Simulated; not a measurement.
A periodic model of liquid or glassy (it is in mid-quench) silicon (Si64): The frame is taken from the quench, at a set temperature of 855 K (mean kinetic temperature of the ramp that ends there 967 K), run with the CHGNet potential and a short-range wall. The volume is set by the preparation, not predicted. It is a model cell: composition and starting density were chosen by hand, and all elements were melted together. Levels lie close to the Fermi energy in this frame, and no moments were tried. The stretch lasted under a few ps.

```xyz
64
Lattice="10.9329 0.0000 0.0000 0.0000 10.9329 0.0000 0.0000 0.0000 10.9329" Properties=species:S:1:pos:R:3 pbc="T T T"
Si     6.0857     5.7814     5.2313
Si     7.5973     9.4595     9.5661
Si     0.4926     5.9460     6.7364
Si     9.7364     1.9530     7.7295
Si     2.9966     3.2629     3.0424
Si     5.4071    10.0840     7.0892
Si     0.6042     6.6767     8.8841
Si     2.9408     5.4951     2.3255
Si     9.6331     3.2501     9.5668
Si     1.4878     8.7247     4.8577
Si     3.8261     0.3483     5.1232
Si     5.5297     3.3617     6.3928
Si     0.9483     3.1004    10.5397
Si     7.9037     5.0459     6.5069
Si     6.0237     0.3818     4.1524
Si     8.3821     0.4166     3.7483
Si     7.1677     0.4975     8.2919
Si     5.4840     8.2069     9.5791
Si     7.5567     7.6100     4.3122
Si     3.8730     5.6660     6.6651
Si     9.4416     6.5193     1.3679
Si     4.3703     0.9534    10.9095
Si     4.2482     7.8520     7.3914
Si     7.1421     2.2890    10.1063
Si     4.8031     2.4809     4.4799
Si     0.2404     8.4824     6.8878
Si     7.6795     6.2494     8.5772
Si     1.0119     2.6878     1.9327
Si     5.2817    10.7408     1.8762
Si     2.0830     4.5560     5.2026
Si     9.2409     8.9956     3.4984
Si    10.7041     0.8324     2.9366
Si     9.6631     5.6316     9.8350
Si     0.5215     5.6213     2.4463
Si     6.6988     7.3878     2.0345
Si     3.0983     8.3775    10.2994
Si     3.1852     6.3286     9.0875
Si     9.5497     9.9306     6.3684
Si     4.0536     5.2529     0.1765
Si     4.4893     6.8754     3.4315
Si     0.6562     6.6648     4.4734
Si     1.6600     7.6142     1.2446
Si     1.6369     1.4031     5.6000
Si     4.8996     2.9803    10.4234
Si     3.9943    10.2809     9.3820
Si     2.2404     1.3907     7.8765
Si     2.1802     4.0747     8.7063
Si     9.6031    10.9000     8.9605
Si     0.9570    10.3374     1.5308
Si     2.0622     0.8737    10.6161
Si     6.0923     6.2993    10.6455
Si     7.7487     1.9058     6.3841
Si    10.1786     8.7416     1.2198
Si     7.6536    10.5093     1.0054
Si     3.7535     8.4824     5.2105
Si    10.2360     1.2491     5.0956
Si     4.4539     8.4968     1.5472
Si     0.8170     3.1781     6.8227
Si     4.2385     3.0073     8.2653
Si     8.0108     7.9823     6.8155
Si     2.6040     9.9496     7.2581
Si     0.7806     9.2242     9.1445
Si     2.6633     9.7096     2.9984
Si     7.0964     9.7599     5.5659
```

Computed with PBE, scalar-relativistic without spin-orbit coupling (plane waves to 420 eV, PAW). Sampling: one k-point at (1/4, 1/4, 1/4); Fermi-Dirac width 0.1 eV; no spin polarisation. One k-point is coarse where levels lie close to the Fermi energy, as here: forces can move by some tenths of an eV/Å on a denser mesh.

Task: What static pressure (without the ions' kinetic part) does the frame have on this sampling and cutoff?

Result: -1.03 GPa

Task: Which atoms bear the largest forces, and how large is the r.m.s. force component?

Result: Si44 (3.17 eV/Å along [0.34, 0.94, 0.09]), Si22 (2.36 eV/Å along [-0.03, -0.62, 0.79]), Si58 (1.81 eV/Å along [-0.35, 0.83, 0.42]), Si43 (1.79 eV/Å along [0.54, -0.61, -0.58]), Si15 (1.79 eV/Å along [-0.17, 0.60, -0.78]), Si9 (1.74 eV/Å along [-0.36, 0.40, 0.84]), Si3 (1.72 eV/Å along [-0.50, -0.38, -0.78]), Si12 (1.70 eV/Å along [0.75, 0.58, 0.33]). The r.m.s. component is 0.73 eV/Å.
